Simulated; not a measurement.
AlNi: strain tensor (xx, yy, zz, yz, xz, xy) = (−0.85, +1.08, −1.55, +1.97, −0.09, −1.85) %

The parent structure is AlNi in the CsCl type structure (space group Pm-3m, No. 221; a = 2.894 Å; relaxed with 0.1 eV smearing). Axes: x, y, z lie along the cube axes.

Modification: strain tensor (xx, yy, zz, yz, xz, xy) = (−0.85, +1.08, −1.55, +1.97, −0.09, −1.85) %; the atoms relax in the strained cell.

All numbers come from DFT with PBE, PAW potentials and a 420 eV plane-wave cutoff, without spin-orbit coupling. Settings: 20×20×20 k-points, 0.1 eV Fermi–Dirac smearing.

```tsv
quantity	base	changed	shift
volume per atom	12.11 Å³	11.94 Å³	-0.17 Å³
shortest interatomic distance	2.506 Å	2.432 Å	-0.073 Å
energy relative to the base (free energy F)	0 meV/atom	+16 meV/atom	+16 meV/atom
band gap	zero	zero	–
stress (xx, yy, zz, yz, xz, xy; compression positive)	–	(3.0, 1.7, 3.6, -4.8, -0.4, 4.6) GPa	–
```

Cost of the whole job for the changed cell (relaxation, final SCF and bands): around 80 core-seconds (rough).

No symmetry-breaking start was tried, so stability is untested. Starting moments died away in a run here; a magnetic solution may still exist. Run without spin polarisation: AlNi.
